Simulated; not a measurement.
```yaml
crystal:
  lattice:
    - [-4.49288, 4.49291, 4.49296]
    - [4.49286, -4.49282, 4.49286]
    - [4.49297, 4.49291, -4.49288]
  atoms:
    - { symbol: Al, position: [0.99848, 0.24865, 0.75000] }
    - { symbol: Ga, position: [0.99978, 0.49808, 0.49817] }
    - { symbol: Ga, position: [0.00160, 0.75004, 0.25170] }
    - { symbol: Ga, position: [0.24980, 0.00175, 0.74849] }
    - { symbol: Ga, position: [0.00017, 0.00333, 0.00005] }
    - { symbol: Al, position: [0.24970, 0.24968, 0.49973] }
    - { symbol: Al, position: [0.25026, 0.50025, 0.25015] }
    - { symbol: Ga, position: [0.50029, 0.75000, 0.74705] }
    - { symbol: Ga, position: [0.25024, 0.74855, 0.00158] }
    - { symbol: Al, position: [0.50153, 0.99989, 0.50171] }
    - { symbol: Ga, position: [0.49977, 0.25138, 0.25135] }
    - { symbol: Ga, position: [0.74838, 0.49663, 0.74838] }
    - { symbol: Ga, position: [0.49837, 0.49864, 0.00001] }
    - { symbol: Al, position: [0.74851, 0.75149, 0.50014] }
    - { symbol: Ga, position: [0.75155, 0.00144, 0.25292] }
    - { symbol: Al, position: [0.75156, 0.25023, 0.99861] }
    - { symbol: N, position: [0.24215, 0.49122, 0.99950] }
    - { symbol: N, position: [0.24999, 0.75058, 0.75000] }
    - { symbol: N, position: [0.25785, 0.00685, 0.49945] }
    - { symbol: N, position: [0.50716, 0.24956, 0.00058] }
    - { symbol: N, position: [0.25001, 0.25741, 0.25698] }
    - { symbol: N, position: [0.49374, 0.49428, 0.74430] }
    - { symbol: N, position: [0.49864, 0.74950, 0.49147] }
    - { symbol: N, position: [0.74888, 0.00568, 0.00064] }
    - { symbol: N, position: [0.50053, 0.00110, 0.25765] }
    - { symbol: N, position: [0.74997, 0.24240, 0.74916] }
    - { symbol: N, position: [0.75114, 0.50767, 0.50061] }
    - { symbol: N, position: [0.99842, 0.75063, 0.99938] }
    - { symbol: N, position: [0.75003, 0.74937, 0.25566] }
    - { symbol: N, position: [0.99359, 0.99995, 0.74309] }
    - { symbol: N, position: [0.00740, 0.25050, 0.50836] }
    - { symbol: N, position: [0.00053, 0.49323, 0.24315] }
```

The mixing enthalpy is taken against the end members in the zinc blende type (which need not be the stable form of AlN and GaN), relaxed in the same cell and mesh.

These are PBE (plane waves to 420 eV, PAW) values and carry that method's errors. Spin–orbit coupling is left out; PBE gaps are too small against experiment. Its k-point mesh 3×3×3, Fermi–Dirac width 0.01 eV.

Q: Give the composition and order of this alloy cell, and its volume, bond lengths, mixing enthalpy and gap.

A: A 32-atom cell of (Al,Ga)N started in the zinc blende structure, site fractions Al 0.375, Ga 0.625, short-range order -0.07 in the first shell of the mixed sites (0 is random, a negative value favours unlike neighbours), space group P1 at the end.
```
Item                                                                                                    Value
----------------------------------------------------------  -------------------------------------------------
volume per atom                                                                                      11.34 Å³
Ga–N bonds                                                       1.968 Å on average, from 1.957 to 1.985 (40)
Al–N bonds                                                       1.909 Å on average, from 1.900 to 1.918 (24)
mixing enthalpy per site of the mixed sublattice                                                        5 meV
departure of the mean lattice parameter from Vegard's line  under 0.15 %, inside the noise of the relaxations
PBE gap over the mesh and listed points off it                                                        2.36 eV
```
